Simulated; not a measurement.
Defect migration in epsilon TaN: interstitial O, neutral cell. The step: a direct jump of one O atom; the atom moves 2.26 Å along (0.25, 0.50, 0.00) of the unit cell; the moving atom starts with neighbours 4 N at 2.39, 2 N at 2.43; 2 Ta at 2.03, 2 Ta at 2.06 Å and ends with 4 N at 2.39, 2 N at 2.43; 2 Ta at 2.03, 2 Ta at 2.06 Å. DFT values are from the program (plane-wave PAW, 420 eV unless said) in a cell of 72 host sites, spin-restricted, static, with no finite-size correction. Sites that were not tried may lie lower. For the PBE band: the saddle point's order was not checked, and it lies on a symmetry element of the cell, where a band can be held.

```
Level                                                                                   Forward barrier (eV)  Cost of the band or of the saddle's single point
--------------------------------------------------------------------------------------  --------------------  ------------------------------------------------
CHGNet universal potential (has no charge state), its own band                                          0.57                                                 -
PBE, a 2×2×2 k-point mesh shifted by half a step along c, band relaxed                                  3.49           about 120 core-minutes (a rough figure)
PBE, a 3×3×3 k-point mesh shifted by half a step along c, same geometries                               3.66                      very roughly 20 core-minutes
r2SCAN at 500 eV, a 2×2×2 k-point mesh shifted by half a step along c, same geometries                     …            about 11 core-minutes (a rough figure)
```

Q: What belongs in the gaps?

A: 
- r2SCAN at 500 eV, a 2×2×2 k-point mesh shifted by half a step along c, same geometries, Forward barrier (eV): 3.69

The program is a first-principles code.
